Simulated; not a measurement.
A structure of Rh-slab on TaC(111), Ta-ended-slab (a run towards one local minimum of the spacing) (layers strained to one cell) off equilibrium:

```
CELL_PARAMETERS angstrom
      5.36355     0.00000     0.00000
     -2.68178     4.64497     0.00000
      0.00000     0.00000    34.94600
ATOMIC_POSITIONS crystal
  Ta 0.33333 0.33333 0.25754
  Ta 0.66667 0.00000 0.25754
  Ta 0.00000 0.66667 0.25754
  C  0.33333 0.00000 0.29438
  C  0.66667 0.66667 0.29438
  C  0.00000 0.33333 0.29438
  Ta 0.00000 0.00000 0.33123
  Ta 0.33333 0.66667 0.33123
  Ta 0.66667 0.33333 0.33123
  C  0.33333 0.33333 0.36807
  C  0.66667 0.00000 0.36807
  C  0.00000 0.66667 0.36807
  Ta 0.33333 0.00000 0.40491
  Ta 0.66667 0.66667 0.40491
  Ta 0.00000 0.33333 0.40491
  C  0.00000 0.00000 0.44175
  C  0.33333 0.66667 0.44175
  C  0.66667 0.33333 0.44175
  Ta 0.33333 0.33333 0.47860
  Ta 0.66667 0.00000 0.47860
  Ta 0.00000 0.66667 0.47860
  Rh 0.33333 0.16667 0.55461
  Rh 0.33333 0.66667 0.55461
  Rh 0.83333 0.16667 0.55461
  Rh 0.83333 0.66667 0.55461
  Rh 0.50000 0.50000 0.61722
  Rh 0.50000 0.00000 0.61722
  Rh 0.00000 0.50000 0.61722
  Rh 0.00000 0.00000 0.61722
  Rh 0.66667 0.33333 0.67984
  Rh 0.66667 0.83333 0.67984
  Rh 0.16667 0.33333 0.67984
  Rh 0.16667 0.83333 0.67984
  Rh 0.33333 0.16667 0.74245
  Rh 0.33333 0.66667 0.74245
  Rh 0.83333 0.16667 0.74245
  Rh 0.83333 0.66667 0.74245
```

These are PBE+D3(BJ) (plane waves to 420 eV, PAW) values and carry that method's errors. Spin–orbit coupling is left out; the runs are not spin-polarised. Its k-point mesh 7×7×1, Fermi–Dirac width 0.05 eV. A dipole correction is on.

**Question.** What forces act on the atoms (eV/Å, in the order given)?

**Answer.** 
| atom | Fx | Fy | Fz |
|---|---|---|---|
| Ta1 | -0.003 | 0.008 | 1.599 |
| Ta2 | -0.005 | -0.006 | 1.599 |
| Ta3 | 0.008 | -0.001 | 1.599 |
| C4 | -0.001 | -0.003 | -1.210 |
| C5 | -0.002 | 0.002 | -1.210 |
| C6 | 0.003 | 0.001 | -1.210 |
| Ta7 | 0.000 | 0.000 | -1.235 |
| Ta8 | 0.000 | 0.000 | -1.188 |
| Ta9 | 0.000 | 0.000 | -1.208 |
| C10 | 0.006 | -0.016 | -0.045 |
| C11 | 0.011 | 0.013 | -0.045 |
| C12 | -0.017 | 0.002 | -0.045 |
| Ta13 | -0.019 | -0.006 | 1.232 |
| Ta14 | 0.005 | 0.020 | 1.232 |
| Ta15 | 0.015 | -0.014 | 1.232 |
| C16 | 0.000 | 0.000 | 1.114 |
| C17 | 0.000 | 0.000 | 0.755 |
| C18 | 0.000 | 0.000 | 1.098 |
| Ta19 | -0.201 | 0.336 | 0.565 |
| Ta20 | -0.191 | -0.342 | 0.565 |
| Ta21 | 0.391 | 0.006 | 0.565 |
| Rh22 | 0.074 | -0.216 | -1.362 |
| Rh23 | 0.000 | 0.000 | -1.597 |
| Rh24 | 0.150 | 0.172 | -1.362 |
| Rh25 | -0.224 | 0.043 | -1.362 |
| Rh26 | -0.120 | -0.185 | 0.116 |
| Rh27 | 0.220 | -0.011 | 0.116 |
| Rh28 | -0.100 | 0.197 | 0.116 |
| Rh29 | 0.000 | 0.000 | -0.034 |
| Rh30 | 0.000 | 0.000 | 0.070 |
| Rh31 | 0.007 | 0.002 | 0.156 |
| Rh32 | -0.001 | -0.007 | 0.156 |
| Rh33 | -0.006 | 0.005 | 0.156 |
| Rh34 | 0.015 | -0.017 | -0.241 |
| Rh35 | 0.000 | 0.000 | -0.204 |
| Rh36 | 0.007 | 0.021 | -0.241 |
| Rh37 | -0.022 | -0.005 | -0.241 |
